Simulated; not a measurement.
# Convergence study of the k-point mesh for CsPbCl3 (P4mm, 5 atoms in the cell)

```yaml
crystal:
  lattice:
    - [5.63805, 0.00000, 0.00000]
    - [0.00000, 5.63805, 0.00000]
    - [0.00000, 0.00000, 5.63805]
  atoms:
    - { symbol: Cs, position: [0.00000, 0.00000, 0.00887] }
    - { symbol: Pb, position: [0.50000, 0.50000, 0.50000] }
    - { symbol: Cl, position: [0.50000, 0.00000, 0.50000] }
    - { symbol: Cl, position: [0.00000, 0.50000, 0.50000] }
    - { symbol: Cl, position: [0.50000, 0.50000, 0.00000] }
```

Method of the run: PBE (plane waves, PAW).

Base settings: basis.ecutwfc = 30.9 Ry; kpoints.mp_grid.grid = 5 5 5; hamiltonian.xc = pbe; hamiltonian.pseudopotentials = {kind: paw} (the program's default PAW files); scf.occupations.method = fermi_dirac; scf.occupations.width = 0.0037 Ry.

The second cell is the first with its lattice scaled by 0.98.

Only quantities that move along the ladder and can be compared are tabulated.

The count of work is k-points × plane waves × bands × iterations; it is no time. Core times come from one kind of shared machine, to one figure; runs under 30 s give none.

The starting cell has typed, rounded lattice constants, without a prior relaxation at this level. Its lattice was rescaled by up to half a per cent. One atom was moved a little off its site on purpose. Spin-orbit coupling is off. The program's pressure includes its estimate of the finite-basis (Pulay) stress.

```csv
kpoints.mp_grid.grid,free energy less the last step's (meV/atom),energy of the compressed cell less the first (meV/atom),pressure (GPa),largest difference of a force vector from the last step's (eV/Å),gap on the mesh (eV),count of work / last,core time / last (rough)
1 1 1,-657.98,-16.76,-2.03,0.056,5.777,0.0060,–
2 2 2,110.22,46.85,2.51,0.002,1.948,0.031,–
3 3 3,-17.74,24.61,1.00,0.000,4.271,0.031,–
4 4 4,4.30,29.79,1.35,0.000,2.004,0.092,–
5 5 5,-1.09,28.01,1.23,0.000,2.994,0.092,–
6 6 6,0.31,28.60,1.27,0.000,2.008,0.20,–
7 7 7,-0.09,28.38,1.26,0.000,2.551,0.20,–
8 8 8,0.03,28.46,1.26,0.000,2.008,0.38,0.4
9 9 9,-0.01,28.43,1.26,0.000,2.350,0.38,0.4
10 10 10,0.00,28.44,1.26,0.000,2.008,0.64,0.6
12 12 12,0.00,28.44,1.26,0.000,2.008,1.0,1
13 13 13,0.00,28.44,1.26,0.000,2.178,1.0,1
```

Coarsest kpoints.mp_grid.grid that holds the forces within 0.01 eV/Å of the last step, with all finer ones: 2 2 2, at 0.031 of the last step's count of work; the step before is off by 0.056 eV/Å.

Coarsest kpoints.mp_grid.grid that holds the pressure within 0.5 GPa of the last step, with all finer ones: 3 3 3, at 0.031 of the last step's count of work; the step before is off by 1.3 GPa.

The energy difference between the two cells stays within 1 meV/atom of the last step's from 5 5 5 on, the total only from 6 6 6 on: much of the error is common to both cells and cancels.

The gap on the mesh jumps up and down from mesh to mesh; it is no smooth measure of convergence.

Keys are those of the program.
